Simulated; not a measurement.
Reference: ZnIn2O4 (Fd-3m), PBEsol, rigid bands (plane waves, PAW, scalar-relativistic); axes and stresses refer to this cell.

```xyz
14
Lattice="0.0000 4.4611 4.4611 4.4611 0.0000 4.4611 4.4611 4.4611 0.0000" Properties=species:S:1:pos:R:3 pbc="T T T"
Zn     2.2305     2.2305     2.2305
Zn     0.0000     0.0000     0.0000
In     3.3458     3.3458     5.5763
In     3.3458     5.5763     3.3458
In     5.5763     5.5763     5.5763
In     5.5763     3.3458     3.3458
O      3.3962     3.3962     3.3962
O      7.7564     5.6268     5.6268
O      5.5259     5.5259     3.3962
O      5.6268     7.7564     5.6268
O      3.3962     5.5259     5.5259
O      7.7564     7.7564     7.7564
O      5.5259     3.3962     5.5259
O      5.6268     5.6268     7.7564
```

The electron conductivity mass comes out as 0.189 mₑ, the band gap is 1.28 eV and the Seebeck coefficient, p-type 1e19 cm⁻³ is 664 μV/K.

Q: Change: functional r2SCAN on the same cell. What happens to electron conductivity mass, band gap, Seebeck coefficient, p-type 1e19 cm⁻³?

A: electron conductivity mass increases to 0.22 mₑ; band gap grows to 1.92 eV; Seebeck coefficient, p-type 1e19 cm⁻³ moves little, to 660 μV/K.

Masses are for dilute carriers at 300 K, harmonic means over directions unless an axis is named. Seebeck coefficients are for the stated density at 300 K, with one relaxation time for all states and whether or not that doping can be reached. Spin-orbit coupling is left out unless a row names it. 

Computed structure with no diffraction record at hand here (it may be known, metastable or hypothetical): ZnIn2O4 (Fd-3m).
